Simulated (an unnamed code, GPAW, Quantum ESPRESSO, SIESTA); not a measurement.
# the (111) slab of AlRu (cut from a parent of space group no. 221; 10 atoms in the cell) computed with different codes at matched settings

Self-consistent single point.

```xyz
10
Lattice="4.2888 0.0000 0.0000 2.1444 3.7142 0.0000 0.0000 0.0000 17.7488" Properties=species:S:1:pos:R:3 pbc="T T T"
Al     4.1134     3.1964     5.8610
Al     1.9690     1.9583     7.5829
Al     4.1134     0.7203     9.3049
Al     4.1134     3.1964    11.0268
Al     1.9690     1.9583    12.7488
Ru     1.9690     1.9583     5.0000
Ru     4.1134     0.7203     6.7220
Ru     4.1134     3.1964     8.4439
Ru     1.9690     1.9583    10.1659
Ru     4.1134     0.7203    11.8878
```

All programs got the same cell, k-point mesh and kind of occupations (in the unnamed code's words: kpoints.mp_grid.grid = 6 6 1; scf.occupations.method = fermi_dirac; scf.occupations.width = 0.1 eV); potentials, basis and cutoffs are each program's usual ones.

```
code                                                                                                                                model  largest force (eV/Å)  k-points       cutoff
----------------  -----------------------------------------------------------------------------------------------------------------------  --------------------  --------  -----------
SIESTA            GGA PBE, numerical atomic orbitals DZP, PseudoDojo PBE standard norm-conserving potentials (rewritten from UPF to PSML)                 1.294        22  grid 300 Ry
GPAW                                                                                         PBE, GPAW PAW datasets PBE (gpaw-data 1.0.1)                 1.132        13       600 eV
unnamed                                                                                                                    PBE, PAW files                 1.178         7      default
Quantum ESPRESSO                                                                           PBE, GBRV 1.5 ultrasoft (PBE) pseudopotentials                 1.185        13        40 Ry
```

Size of the force on each atom (eV/Å): Sizes of forces hide their directions.

```csv
code,Al1,Al2,Al3,Al4,Al5,Ru6,Ru7,Ru8,Ru9,Ru10
SIESTA,0.214,0.189,0.079,0.044,0.607,1.294,0.558,0.160,0.004,0.147
GPAW,0.229,0.212,0.062,0.138,0.596,1.132,0.649,0.134,0.089,0.244
unnamed code,0.193,0.210,0.072,0.105,0.641,1.178,0.642,0.139,0.107,0.229
Quantum ESPRESSO,0.207,0.213,0.070,0.121,0.628,1.185,0.641,0.138,0.104,0.212
```

The spread over the programs that give each value: largest force within 0.162 eV/Å.

The starting cell comes from a database of computed structures (which also holds hypothetical and non-ambient phases and stackings), without a prior relaxation at this level. The slab is cut from that crystal, and its faces are unrelaxed. Its lattice was rescaled in the plane by a random factor within 2.5 % of one. On the unnamed code's run: Spin polarisation is off. The two faces of this cut differ, and no dipole correction was used. In the base run, forces exceed 1 eV/Å.

Why do the programs differ, and what cannot be compared?

Differences of this kind can come from the potentials, where these differ, and from what each basis and cutoff leave unconverged. The zero of total energies and Fermi levels follows the potentials and each program's conventions, so they are not compared here. SIESTA uses small atom-centred bases, whose incompleteness enters pressures, forces and empty levels differently from a plane-wave cutoff. The programs reduce the same mesh by symmetry to different extents, which changes the work and not the result. In the force vectors, SIESTA (by 0.116) lies more than 0.08 eV/Å from the median of the plane-wave programs.

Left out of this page: ABINIT (stopped by limits of time or memory).

The unnamed code is a first-principles code.

Keys are those of the unnamed code.
